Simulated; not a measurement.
For MoGe₂ (I4/mmm, No. 139, 3 atoms in the cell; start mp-10201), LDA (plane waves, PAW) gives:

| Quantity | Result |
|---|---|
| equilibrium lattice constant a | 3.276 Å |
| c axis length | 8.131 Å |

What does PBE (plane waves, PAW) give for the same quantities?


- lattice constant a: 3.336 Å (goes up by 1.8 %)
- lattice parameter c: 8.289 Å (rises by 1.9 %)

Changes are worked out from the printed values.

Unless a cell is named, each level is at its own relaxed cell (LDA 14.54, PBE 15.38 Å³/atom).

Caveats: the relaxation could not lower the start's symmetry, so the cell can be a saddle point above a distorted one (LDA, PBE). The program's density-functional and Hartree–Fock values are scalar-relativistic unless marked +SOC, with PAW data made under PBE.

A start named mp-… is a Materials Project structure, which need not be a measured phase.
